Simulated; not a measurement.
The parent structure is ZrS2 in the CdI2 type structure (space group P-3m1, No. 164; layered, stacked along the Cartesian z axis).

```yaml
crystal:
  lattice:
    - [3.63482, 0.00000, 0.00000]
    - [-1.81741, 3.14785, 0.00000]
    - [0.00000, 0.00000, 5.71960]
  atoms:
    - { symbol: Zr, position: [0.00000, 0.00000, 0.00000] }
    - { symbol: S, position: [0.33333, 0.66667, 0.25534] }
    - { symbol: S, position: [0.66667, 0.33333, 0.74466] }
```

Cartesian axes are those of the cell as printed.

Computed with DFT with PBE-D3(BJ), PAW potentials and a 420 eV plane-wave cutoff, no spin-orbit coupling.

Before the change:

```
Quantity                              Result
---------------------  ---------------------
Valence-band top at Γ  0.00, -0.24, -0.24 eV
Band gap                             0.66 eV
```

One thing is altered: uniaxial strain ε_zz = −2.50 %, all other strain components held at zero, atoms relaxed at fixed cell.

Task: Estimate the effect on the valence-band top at Γ, hole mass, energy relative to the base and band gap.

Result: The valence-band top at Γ (three highest levels, from the VBM) becomes 0.00, -0.40, -0.40 eV (base: 0.00, -0.24, -0.24 eV); the hole mass amounts to 0.20 mₑ along z, 2.4 mₑ across (at Γ); the energy rises by 2.2 meV/atom; the band gap shrinks by 0.14 eV (0.66 eV → 0.52 eV).

Masses are band curvatures over ±0.01 Å⁻¹ around the edge. Whether these cells are dynamically stable was not tested.
